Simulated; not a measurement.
Input and output of a relaxation of the atoms for CaF2 (I4mm, 3 atoms in the cell).

Method of the run: PBE (plane waves, PAW).

The change in words: one atom moved by 0.15 angstrom; relax: default → atoms; relax.f_tol: default → 0.005 eV/Å. Reference geometry:
```
CaF2
1.0
    0.00000     2.74365     2.74365
    2.74365     0.00000     2.74365
    2.74365     2.74365     0.00000
Ca F
1 2
Direct
  0.00000   0.00000   0.00000
  0.25000   0.25000   0.25000
  0.75000   0.75000   0.75000
```

Reference input (self-consistent single point, DFT, PBE, plane waves, default PAW files): basis.ecutwfc = 420 eV; kpoints.mp_grid.grid = 8 8 8; hamiltonian.xc = pbe; hamiltonian.pseudopotentials = {kind: paw} (the program's default PAW files); scf.occupations.method = fermi_dirac; scf.occupations.width = 0.02 eV. This run's input differs from it in these lines:

```diff
@@ -6,3 +6,3 @@
   atoms:
-    - { symbol: Ca, position: [0.000000, 0.000000, 0.000000] }
+    - { symbol: Ca, position: [0.027336, 0.027336, -0.027336] }
     - { symbol: F, position: [0.250000, 0.250000, 0.250000] }
@@ -18,2 +18,4 @@
   occupations: { method: fermi_dirac, width: 0.02 }
+relax:
+  f_tol: 0.005
 output:
```

Log, with long lists cut:

```
   [... SCF lines of the steps left out ...]
relax step   1: F+E_penalty+E_count = -3439.76347397 eV  Δ(F+E_penalty+E_count) = +0.000e0 eV  max|allowed force component| = 6.114e-1 eV/Å  Δτ_max = 0.0000 Å  (6 SCF iters, dr2 threshold 6.25e-7 eV, accepted)
relax step   2: F+E_penalty+E_count = -3439.78791009 eV  Δ(F+E_penalty+E_count) = -2.444e-2 eV  max|allowed force component| = 4.138e-1 eV/Å  Δτ_max = 0.0318 Å  (5 SCF iters, dr2 threshold 2.34e-5 eV, accepted)
relax step   3: F+E_penalty+E_count = -3439.80902194 eV  Δ(F+E_penalty+E_count) = -2.111e-2 eV  max|allowed force component| = 5.729e-3 eV/Å  Δτ_max = 0.0672 Å  (5 SCF iters, dr2 threshold 1.07e-5 eV, accepted)
relax step   4: F+E_penalty+E_count = -3439.80902198 eV  Δ(F+E_penalty+E_count) = -4.412e-8 eV  max|allowed force component| = 6.326e-3 eV/Å  Δτ_max = 0.0000 Å  (3 SCF iters, accepted)
relax step   5: F+E_penalty+E_count = -3439.80902698 eV  Δ(F+E_penalty+E_count) = -4.998e-6 eV  max|allowed force component| = 5.890e-6 eV/Å  Δτ_max = 0.0011 Å  (4 SCF iters, accepted)
the relaxation is at rest under the 8 symmetry operations that the run kept from its start: a minimum is not shown …
Stability not checked: this state was not tested for a lower state beside it, because too few of the mixer's solves of this state at the end of the SCF gave a …
Free energy (F): -3439.809027 eV
Internal energy: -3439.809027 eV  (E = F + TS)
E sigma→0 (E₀):  -3439.809027 eV
Fermi energy:    6.819253 eV
--- Forces (eV/Å), atoms counted from 1 ---
  atom   1  Ca    -0.00000000     0.00000000    -0.00000064
  atom   2  F      0.00000000    -0.00000000    -0.00000947
   [... lines left out ...]
  F+E_penalty+E_count = -3439.80902698 eV   max|allowed force component| = 5.890e-6 eV/Å
  atoms:
    - { symbol: Ca, position: [0.009111893321436542, 0.009111893321436542, -0.009111893321436542] }
    - { symbol: F, position: [0.2591120533392817, 0.2591120533392817, 0.24088794666071828] }
    - { symbol: F, position: [0.7591120533392818, 0.7591120533392818, 0.740887946660718] }
```

The run converged. 

Summary of the result:
* **Free energy E − TS (on the zero of these files)**: -3439.8090 eV
* **Top of the valence band (on the code's own zero)**: 3.19 eV
* **Gap on the k-point mesh**: 7.22 eV
* **Pressure**: 1.03 GPa
* **Relaxation steps**: 5

The starting cell has typed, rounded lattice constants, without a prior relaxation at this level. Its lattice was rescaled by up to half a per cent. For this run, on top of that: one atom moved by 0.15 angstrom. The relaxation keeps the symmetry of its start, so its end need not be a minimum. The program's pressure includes its estimate of the finite-basis (Pulay) stress. Without the estimate this run gives 0.46 GPa.

Keys are those of the program.
